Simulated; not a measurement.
```xyz
8
Lattice="2.5180 0.0000 0.0000 -1.2590 2.1807 0.0000 0.0000 0.0000 8.3046" Properties=species:S:1:pos:R:3 pbc="T T T"
C      0.0000     0.0000    -0.0060
C      0.0000     0.0000     1.5631
C      0.0000     2.9076     2.0826
C      0.0000     2.9076     3.6268
C      0.0000     1.4538     4.1463
C      0.0000     1.4538     5.7154
C      0.0000     2.9076     6.2349
C      0.0000     2.9076     7.7790
```

Computed with PBE (plane waves to 420 eV, PAW). No spin–orbit coupling; PBE gaps are too small against experiment. Its k-point mesh 9×9×3, Fermi–Dirac width 0.01 eV.

Q: Which polytype is this, and how does it compare with the cubic form?

A: C 4H (hchc), stacking ACBC, hexagonality 50 %, space group P6_3/mmc (a stacking that need not occur in nature); +9.1 meV/atom against 3C, layer spacing over a = 0.8245 (ideal 0.8165), PBE gap 4.54 eV.
